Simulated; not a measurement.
A computed series for Ge: response to strain

Consider Ge in the diamond structure (space group Fd-3m, No. 227).

```
Ge
1.0
    0.00000     2.81109     2.81109
    2.81109     0.00000     2.81109
    2.81109     2.81109     0.00000
Ge
2
Direct
  0.00000   0.00000   0.00000
  0.25000   0.25000   0.25000
```

Cartesian axes are those of the cell as printed.

Strains are applied to the cell and any free atomic positions relax.

Method: plane-wave PAW DFT at the LDA level (unnamed code 420 eV), no spin-orbit coupling.

Candidates:
(a) uniaxial strain ε_zz = +0.50 %
(b) uniaxial strain ε_zz = +1.50 %
(c) uniaxial strain ε_zz = +2.00 %

Notes on the quantities. energy relative to the base: free energy F.

Task: Order them by energy relative to the base, lowest first.

Result: (a) uniaxial strain ε_zz = +0.50 % (+0.2 meV/atom), (b) uniaxial strain ε_zz = +1.50 % (+1.8 meV/atom), (c) uniaxial strain ε_zz = +2.00 % (+3.3 meV/atom)

No phonon test of stability was made.
